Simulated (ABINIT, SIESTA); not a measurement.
A SIESTA input for a self-consistent single point of V2GeC (P6_3/mmc, 8 atoms in the cell) (DFT, LDA PW92, numerical atomic orbitals TZP, PseudoDojo LDA standard norm-conserving potentials (rewritten from UPF to PSML)):

```
# files in the folder: V.psml Ge.psml C.psml (PseudoDojo LDA standard)
SystemName  V2GeC
SystemLabel v2gec

NumberOfAtoms                8
NumberOfSpecies              3
%block ChemicalSpeciesLabel
  1 23 V
  2 32 Ge
  3 6 C
%endblock ChemicalSpeciesLabel
LatticeConstant              1.0 Ang
%block LatticeVectors
     3.005290000    0.000000000    0.000000000
    -1.502645000    2.602657000    0.000000000
     0.000000000    0.000000000   12.023570000
%endblock LatticeVectors
AtomicCoordinatesFormat      Bohr
%block AtomicCoordinatesAndAtomicSpecies
     2.839590352    1.639434669   13.386226995  1
    -0.000002840    3.278874257    9.335027346  1
    -0.000002840    3.278874257    2.025599824  1
     2.839590352    1.639434669   20.695654516  1
     2.839590352    1.639434669    5.680313585  2
    -0.000002840    3.278874257   17.040940755  2
     0.000000000    0.000000000   11.360627170  3
     0.000000000    0.000000000    0.000000000  3
%endblock AtomicCoordinatesAndAtomicSpecies

XC.functional                LDA
XC.authors                   PW92
PAO.BasisSize                TZP
PAO.EnergyShift              0.01 Ry
MeshCutoff                   300 Ry
%block kgrid.MonkhorstPack
    9   0   0  0.0
    0   9   0  0.0
    0   0   2  0.0
%endblock kgrid.MonkhorstPack
OccupationFunction           FD
ElectronicTemperature        50.0 meV

MaxSCFIterations             150
SCF.Mixer.Method             Broyden
SCF.Mixer.Weight             0.25
SCF.Mixer.History            6
SCF.DM.Tolerance             1.0E-05
Diag.ParallelOverK           true
WriteForces                  true
Charge.Mulliken              end
```

Question: Write the same calculation as an input for ABINIT.

Answer: This is the input that was run; spellings and numerical settings could be chosen otherwise.

```
# V2GeC, PseudoDojo nc-sr-04 LDA standard
pp_dirpath "./"
pseudos "V.upf, Ge.upf, C.upf"
acell 3*1.0 Angstrom
rprim
         3.0052897196    0.0000000651    0.0000000000
        -1.5026449161    2.6026572103    0.0000000000
         0.0000000000    0.0000000000   12.0235700000
natom 8
ntypat 3
znucl 23 32 6
typat 1 1 1 1 2 2 3 3
xcart
         2.8395872121    1.6394365233   13.3862269946
        -0.0000000710    3.2788729235    9.3350273457
        -0.0000000710    3.2788729235    2.0255998244
         2.8395872121    1.6394365233   20.6956545158
         2.8395872121    1.6394365233    5.6803135851
        -0.0000000710    3.2788729235   17.0409407552
         0.0000000000    0.0000000000   11.3606271701
         0.0000000000    0.0000000000    0.0000000000
ecut 42
occopt 3
tsmear 0.05 eV
nband 55
kptopt 1
ngkpt 9 9 2
nshiftk 1
shiftk 0 0 0
nstep 80
tolvrs 1.0e-12
prtwf 0
prtden 0
prtvol 1
```

Basis, cutoffs, solver keys and any potentials are the target program's own. This input uses DFT, LDA (PW92), plane waves, norm-conserving pseudopotentials (PseudoDojo nc-sr-04 LDA standard). LDA parametrisations can differ slightly between programs.

The starting cell comes from a database of computed structures (which also holds hypothetical and non-ambient phases and stackings), without a prior relaxation at this level.
